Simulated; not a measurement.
The parent structure is BN (space group P6_3/mmc, No. 194; a = 2.5005 Å, c = 6.4117 Å; layered, stacked along the Cartesian z axis). Axes: x lies along a and z along c of the hexagonal cell.

Calculations: PBEsol-D3(BJ), no spin-orbit coupling.

The change: tensor shear ε_xz = +0.33 % (engineering shear γ = 0.0066); the atoms relax in the strained cell.

Q: What does the calculation give for the valley order, stress and energy relative to the base after the change?

A: The valley order (the lowest conduction-band minima on the path, energy above the VBM, named in the base's zone) is M (1/2, 1/2, 0) 4.08 eV; M (0, 1/2, 0) 4.08 eV; L (1/2, 1/2, 1/2) 4.57 eV; Γ 5.24 eV; the stress (xx, yy, zz, yz, xz, xy; compression positive) is (-0.01, -0.01, 0.00, 0.00, -0.04, 0.00) GPa; the energy hardly moves.

The levels and masses belong to the bands next to the band gap. No phonon test of stability was made.
